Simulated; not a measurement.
**VSi2: isotropic strain −0.95 %**

Start from VSi$_{2}$ (space group P6_422, No. 181; a = 4.533 Å, c = 6.326 Å; weakly magnetic (sensitive to the mesh)).

Perturbation: every lattice vector is shortened by 0.95 %, atoms relaxed at fixed cell.

Method: r2SCAN (PAW, no SOC), earlier PAW set. k-mesh 12×12×8 (Γ-centred); smearing 0.05 eV (Fermi–Dirac).

The volume per atom decreases by 0.35 Å³ to 12.16 Å³ and the space group remains P6_422 (No. 181). The shortest interatomic distance drops by 0.023 Å, from 2.465 Å to 2.442 Å and the energy rises by 6.2 meV/atom. The band gap is still zero and the magnetic state changes from weakly magnetic (sensitive to the mesh) to non-magnetic. The largest site moment hardly moves (0.05 μB against 0.00 μB).

Final structure:

```
VSi2
1.0
    4.49031     0.00000     0.00000
   -2.24516     3.88872     0.00000
    0.00000     0.00000     6.26597
V Si
3 6
Direct
  0.00000   0.50000   0.33333
  0.50000   0.00000   0.00000
  0.50000   0.50000   0.66667
  0.83723   0.67446   0.00000
  0.16277   0.83723   0.66667
  0.32554   0.16277   0.33333
  0.16277   0.32554   0.00000
  0.83723   0.16277   0.66667
  0.67446   0.83723   0.33333
```

The magnetic state is the one reached from the starting moments; the real material's order can differ, and small cells can't hold many antiferromagnetic ones. No phonon test of stability was made. Starting moments died away, wholly or in part, for isotropic strain −0.95 % and the base; another magnetic solution may exist.
